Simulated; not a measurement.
Data:

```yaml
crystal:
  lattice:
    - [3.97622, 0.00000, 0.00000]
    - [0.00000, 3.97622, 0.00000]
    - [0.00000, 0.00000, 3.97622]
  atoms:
    - { symbol: Na, position: [0.00000, 0.00000, 0.00000] }
    - { symbol: Nb, position: [0.50000, 0.50000, 0.50000] }
    - { symbol: O, position: [0.50000, 0.50000, 0.00000] }
    - { symbol: O, position: [0.00000, 0.50000, 0.50000] }
    - { symbol: O, position: [0.50000, 0.00000, 0.50000] }
```

Calculation: PBE, rigid bands (plane waves, PAW, scalar-relativistic). Condition of this run: functional PBE, cell relaxed with it. Cell: cell and atoms relaxed with PBE.

**Question.** Predict the electron conductivity mass (n e² τ/σ) at 300 K, by direction if it differs.

**Answer.** 0.44 mₑ.

**Question.** What conductivity effective mass do dilute holes have at 300 K?

**Answer.** 2.00 mₑ.

**Question.** And the band gap?

**Answer.** 1.66 eV at this level; semilocal functionals usually fall short of the measured gap.

Rigid bands, one relaxation time for all states, no polarons. Spin-orbit coupling is left out; where it splits the top of the valence band it changes the hole mass and lowers the gap by about a third of the splitting.

NaNbO3 (Pm-3m): a high-temperature phase held by its symmetry.
